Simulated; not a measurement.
Start of a relaxation of (CdSe)6/(CdTe)6 zinc blende (001) superlattice on CdTe -2.0% (CdSe held in this type, which need not be the stable form):

```
CELL_PARAMETERS angstrom
      4.58618     0.00000     0.00000
      0.00000     4.58618     0.00000
      0.00000     0.00000    38.16369
ATOMIC_POSITIONS crystal
  Cd 0.00000 0.00000 0.00000
  Se 0.50000 0.00000 0.03939
  Cd 0.50000 0.50000 0.07877
  Se 0.00000 0.50000 0.11815
  Cd 0.00000 0.00000 0.15754
  Se 0.50000 0.00000 0.19693
  Cd 0.50000 0.50000 0.23631
  Se 0.00000 0.50000 0.27570
  Cd 0.00000 0.00000 0.31508
  Se 0.50000 0.00000 0.35447
  Cd 0.50000 0.50000 0.39385
  Se 0.00000 0.50000 0.43324
  Cd 0.00000 0.00000 0.47262
  Te 0.50000 0.00000 0.51657
  Cd 0.50000 0.50000 0.56052
  Te 0.00000 0.50000 0.60447
  Cd 0.00000 0.00000 0.64841
  Te 0.50000 0.00000 0.69236
  Cd 0.50000 0.50000 0.73631
  Te 0.00000 0.50000 0.78026
  Cd 0.00000 0.00000 0.82421
  Te 0.50000 0.00000 0.86816
  Cd 0.50000 0.50000 0.91210
  Te 0.00000 0.50000 0.95605
```

These are PBE (plane waves to 420 eV, PAW) values and carry that method's errors. No spin–orbit coupling. Its k-point mesh 5×5×1, Fermi–Dirac width 0.01 eV.

Held fixed: cell quantities a, b, angles; free forces relaxed under 0.02 eV/Å.

Problem. What does it relax into, and how much energy is released?

Solution. The energy falls by 0.074 eV, and the end has space group P-4m2, which the start had and the run cannot lower.

```
CELL_PARAMETERS angstrom
      4.58618     0.00000     0.00000
      0.00000     4.58618     0.00000
      0.00000     0.00000    37.66002
ATOMIC_POSITIONS crystal
  Cd 0.00000 0.00000 0.00598
  Se 0.50000 0.00000 0.04463
  Cd 0.50000 0.50000 0.08318
  Se 0.00000 0.50000 0.12151
  Cd 0.00000 0.00000 0.15982
  Se 0.50000 0.00000 0.19807
  Cd 0.50000 0.50000 0.23631
  Se 0.00000 0.50000 0.27455
  Cd 0.00000 0.00000 0.31280
  Se 0.50000 0.00000 0.35111
  Cd 0.50000 0.50000 0.38944
  Se 0.00000 0.50000 0.42799
  Cd 0.00000 0.00000 0.46664
  Te 0.50000 0.00000 0.51141
  Cd 0.50000 0.50000 0.55616
  Te 0.00000 0.50000 0.60112
  Cd 0.00000 0.00000 0.64614
  Te 0.50000 0.00000 0.69121
  Cd 0.50000 0.50000 0.73631
  Te 0.00000 0.50000 0.78141
  Cd 0.00000 0.00000 0.82648
  Te 0.50000 0.00000 0.87150
  Cd 0.50000 0.50000 0.91646
  Te 0.00000 0.50000 0.96121
```
